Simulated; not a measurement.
## Response to strain in Ni3Si

Consider Ni3Si in the Cu3Au type structure (space group Pm-3m, No. 221; not spin-polarised; relaxed with 0.1 eV smearing).

```xyz
4
Lattice="3.4616 0.0000 0.0000 0.0000 3.4616 0.0000 0.0000 0.0000 3.4616" Properties=species:S:1:pos:R:3 pbc="T T T"
Si     0.0000     0.0000     0.0000
Ni     0.0000     1.7308     1.7308
Ni     1.7308     0.0000     1.7308
Ni     1.7308     1.7308     0.0000
```

Cartesian axes are those of the cell as printed.

Strains are applied to the cell and any free atomic positions relax; under biaxial strain the out-of-plane vector relaxes too.

Calculations: PBEsol (PAW; 420 eV plane waves; no SOC).

Notes on the quantities. energy relative to the base: free energy F; pressure: mean of the normal stresses, compression positive.

| change | energy relative to the base | shortest interatomic distance | pressure |
|---|---|---|---|
| base | 0 meV/atom | 2.448 Å | 0.0 GPa |
| biaxial strain −4.96 %, plane normal [001], relaxed out of plane | +71 meV/atom | 2.326 Å | 16.2 GPa |
| biaxial strain −3.80 %, plane normal [001], relaxed out of plane | +39 meV/atom | 2.355 Å | 11.6 GPa |
| biaxial strain +0.77 %, plane normal [001], relaxed out of plane | +1.3 meV/atom | 2.448 Å | -1.7 GPa |
| biaxial strain +0.92 %, plane normal [001], relaxed out of plane | [?] | 2.448 Å | [?] |
| uniaxial strain ε_xx = +4.48 % | +22 meV/atom | 2.448 Å | -9.3 GPa |
| uniaxial strain ε_zz = +1.67 % | +3.2 meV/atom | 2.448 Å | -3.8 GPa |

What belongs in the blanks?


- biaxial strain +0.92 %, plane normal [001], relaxed out of plane, energy relative to the base: +1.9 meV/atom
- biaxial strain +0.92 %, plane normal [001], relaxed out of plane, pressure: -2.1 GPa

Whether these cells are dynamically stable was not tested. Starting moments died away, wholly or in part, for the base; another magnetic solution may exist. All final runs are without spin polarisation.
